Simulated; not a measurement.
## Effect of tensor shear ε_xz = +1.71 % on Re

Consider Re in the hcp (Mg type) structure (space group P6_3/mmc, No. 194; a = 2.776 Å, c = 4.481 Å; relaxed with 0.1 eV smearing). Axes: x lies along a and z along c of the hexagonal cell.

Now apply this change: a pure shear with ε_xz = ε_zx = 0.0171, atoms relaxed at fixed cell.

Computed with PBE, PAW, 420 eV (spin-orbit coupling left out). k-mesh 24×24×13 (Γ-centred); smearing 0.1 eV (Fermi–Dirac).

| quantity | base | changed | shift |
|---|---|---|---|
| volume per atom | 14.96 Å³ | 14.95 Å³ | -0.004 Å³ |
| space group | P6_3/mmc (No. 194) | C2/c (No. 15) | – |
| shortest interatomic distance | 5.206 bohr | 5.134 bohr | -0.072 bohr |
| energy relative to the base (free energy F) | 0 meV/atom | +8.7 meV/atom | +8.7 meV/atom |
| pressure (mean of the normal stresses, compression positive) | 0.0 GPa | 0.3 GPa | +0.3 GPa |
| band gap | zero | zero | – |
| stress (xx, yy, zz, yz, xz, xy; compression positive) | – | (0.1, 0.4, 0.4, 0.0, -5.5, 0.0) GPa | – |

Final structure:

```
Re
1.0
    2.77642     0.00000     0.04748
   -1.38821     2.40445    -0.02374
    0.07662     0.00000     4.48093
Re
2
Direct
  0.66644   0.33288   0.75000
  0.33356   0.66712   0.25000
```

The cells carry an imposed strain or load. Stability against distortions was not tested. The final runs are not spin-polarised.
